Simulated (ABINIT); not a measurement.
**ABINIT run on YSb (Fm-3m, 2 atoms in the cell): self-consistent single point**

Level of theory: LDA (PW92), norm-conserving pseudopotentials (PseudoDojo nc-sr-04 LDA standard) (plane waves; ABINIT 10.0.3).

Input as run:

```
# YSb, PseudoDojo nc-sr-04 LDA standard
pp_dirpath "./"
pseudos "Y.upf, Sb.upf"
acell 3*1.0 Angstrom
rprim
        -0.0000000000    3.1057900000    3.1057900000
         3.1057900000   -0.0000000000    3.1057900000
         3.1057900000    3.1057900000   -0.0000000000
natom 2
ntypat 2
znucl 39 51
typat 1 2
xcart
         3.1057900000    3.1057900000    3.1057900000
         0.0000000000    0.0000000000    0.0000000000
      Angstrom
ecut 42
occopt 3
tsmear 0.00367493
nband 18
kptopt 1
ngkpt 12 12 12
nshiftk 1
shiftk 0 0 0
nstep 60
tolvrs 1.0e-10
prtwf 0
prtden 0
prtvol 1
enunit 1
```

Output, abridged:

```
 Symmetries : space group Fm -3 m (#225); Bravais cF (face-center cubic)

 -outvars: echo values of preprocessed input variables --------
            acell      1.8897261329E+00  1.8897261329E+00  1.8897261329E+00 Bohr
             ecut      4.20000000E+01 Hartree
           enunit           1
              ixc       -1012
         kptrlatt       12    0    0      0   12    0      0    0   12
          kptrlen      9.96018030E+01
            natom           2
            nband          18
            ngfft          50      50      50
             nkpt          72
            nstep          60
             nsym          48
           ntypat           2
           occopt           3
            rprim     -0.0000000000E+00  3.1057900000E+00  3.1057900000E+00
                       3.1057900000E+00 -0.0000000000E+00  3.1057900000E+00
                       3.1057900000E+00  3.1057900000E+00 -0.0000000000E+00
          spgroup         225
           tolvrs      1.00000000E-10
           tsmear      3.67493000E-03 Hartree
            typat      1  2
             xred      5.0000000000E-01  5.0000000000E-01  5.0000000000E-01
                       0.0000000000E+00  0.0000000000E+00  0.0000000000E+00
            znucl       39.00000   51.00000

== DATASET  1 ==================================================================

 Real(R)+Recip(G) space primitive vectors, cartesian coordinates (Bohr,Bohr^-1):
 R(1)=  0.0000000  5.8690925  5.8690925  G(1)= -0.0851920  0.0851920  0.0851920
 R(2)=  5.8690925  0.0000000  5.8690925  G(2)=  0.0851920 -0.0851920  0.0851920
 R(3)=  5.8690925  5.8690925  0.0000000  G(3)=  0.0851920  0.0851920 -0.0851920
 Unit cell volume ucvol=  4.0433642E+02 bohr^3
 Angles (23,13,12)=  6.00000000E+01  6.00000000E+01  6.00000000E+01 degrees

 getcut: wavevector=  0.0000  0.0000  0.0000  ngfft=  50  50  50
         ecut(hartree)=     42.000   => boxcut(ratio)=   2.06570

12 -1012 2 -1 1724                            pspcod,pspxc,lmax,lloc,mmax
     nproj     2     2     2

12 -1012 2 -1 1418                            pspcod,pspxc,lmax,lloc,mmax
     nproj     2     2     2

   1.16197239E+03                                ecore*ucvol(ha*bohr**3)

 newkpt: prtvol=0 or 1, do not print more k-points.
_setup2: Arith. and geom. avg. npw (full set) are    5256.957    5256.944

--- !BeginCycle
solver: {iscf: 7, nstep: 60, nline: 4, wfoptalg: 0, }
tolerances: {tolvrs: 1.00E-10, }
...

     iter   Etot(hartree)      deltaE(h)  residm     vres2
 ETOT  1  -131.10055005756    -1.311E+02 1.138E+00 6.851E+01
 ETOT  2  -131.65215861196    -5.516E-01 1.014E-01 1.378E+00
 ETOT  3  -131.65250148928    -3.429E-04 1.292E-02 1.159E-01
 ETOT  4  -131.65251638662    -1.490E-05 6.679E-03 1.782E-03
 ETOT  5  -131.65251670419    -3.176E-07 2.515E-03 4.433E-05
 ETOT  6  -131.65251670816    -3.975E-09 6.936E-04 1.483E-06
 ETOT  7  -131.65251670830    -1.411E-10 4.318E-04 5.300E-08
 ETOT  8  -131.65251670831    -3.155E-12 2.803E-04 1.219E-08
 ETOT  9  -131.65251670831    -4.974E-12 4.785E-04 9.027E-10
 ETOT 10  -131.65251670831    -1.506E-12 3.648E-04 2.206E-13

 At SCF step   10       vres2   =  2.21E-13 < tolvrs=  1.00E-10 =>converged.

 Cartesian components of stress tensor (hartree/bohr^3)
  sigma(1 1)=  1.52227241E-04  sigma(3 2)=  0.00000000E+00
  sigma(2 2)=  1.52227241E-04  sigma(3 1)=  0.00000000E+00
  sigma(3 3)=  1.52227241E-04  sigma(2 1)=  0.00000000E+00

 ----iterations are completed or convergence reached----

 reduced coordinates (array xred) for    2 atoms
       0.500000000000      0.500000000000      0.500000000000
       0.000000000000      0.000000000000      0.000000000000
 cartesian forces (eV/Angstrom) at end:
    1     -0.00000000000000    -0.00000000000000    -0.00000000000000
    2     -0.00000000000000    -0.00000000000000    -0.00000000000000
 frms,max,avg= 0.0000000E+00 0.0000000E+00   0.000E+00  0.000E+00  0.000E+00 e/A
 length scales=  1.889726132886  1.889726132886  1.889726132886 bohr
              =  1.000000000000  1.000000000000  1.000000000000 angstroms
 Fermi (or HOMO) energy (eV) =   6.93776   Average Vxc (eV)= -10.27149
 Eigenvalues (   eV  ) for nkpt=  72  k points:
 kpt#   1, nband= 18, wtk=  0.00058, kpt=  0.0000  0.0000  0.0000 (reduced coord)
 -35.89354  -21.02547  -21.02547  -20.99291  -20.99291  -20.99291  -15.88540  -15.88540
 -15.88540   -2.94333    7.63147    7.63147    7.63147    7.98072    7.98072    7.98072
   8.59740    8.59740
 prteigrs : prtvol=0 or 1, do not print more k-points.

--- !EnergyTerms
comment             : Components of total free energy in Hartree
kinetic             :  6.45122355471727E+01
hartree             :  2.93507230375069E+01
xc                  : -3.02817719489945E+01
Ewald energy        : -8.28907587049393E+01
psp_core            :  2.87377620052764E+00
local_psp           : -1.00473390374509E+02
non_local_psp       : -1.47429654338714E+01
internal            : -1.31652151677107E+02
'-kT*entropy'       : -3.65031207206633E-04
total_energy        : -1.31652516708314E+02
total_energy_eV     : -3.58244716828501E+03
band_energy         : -1.29204505401993E+01
...

-Cartesian components of stress tensor (GPa)         [Pressure= -4.4787E+00 GPa]
- sigma(1 1)=  4.47867930E+00  sigma(3 2)=  0.00000000E+00
- sigma(2 2)=  4.47867930E+00  sigma(3 1)=  0.00000000E+00
- sigma(3 3)=  4.47867930E+00  sigma(2 1)=  0.00000000E+00

 Calculation completed.
```

The run converged in 10 iterations.

The starting cell comes from a database of computed structures (which also holds hypothetical and non-ambient phases and stackings), without a prior relaxation at this level. With a pressure of about -4 GPa the cell is away from its equilibrium volume at this level.

Cost on one core of a shared machine: roughly 7 min.
